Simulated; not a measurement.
Consider a (001) superlattice of 6 double layers of CdTe and 6 of HgTe (both in the zinc blende type), in-plane lattice that of InSb strained by +2 %; the cell holds Cd6Te12Hg6.

Values marked by level come from PBE (plane waves to 420 eV, PAW); r2SCAN (plane waves to 500 eV, PAW). Geometries and values that name no level are of the first. Scalar-relativistic, without spin–orbit coupling; with elements this heavy it can move edges by tenths of an eV. Its k-point mesh 7×7×1, Fermi–Dirac width 0.01 eV.

Problem. Predict its period and gap.

Solution. 
- period = 38.69 Å
- in-plane lattice vector = 4.790 Å
- strain of bulk CdTe held on this lattice, in plane and along the normal = +2.37 %, then -3.10 %
- PBE gap of the superlattice over the mesh and listed points off it = under 0.05 eV
- r2SCAN gap of the superlattice over the mesh and listed points off it = under 0.05 eV
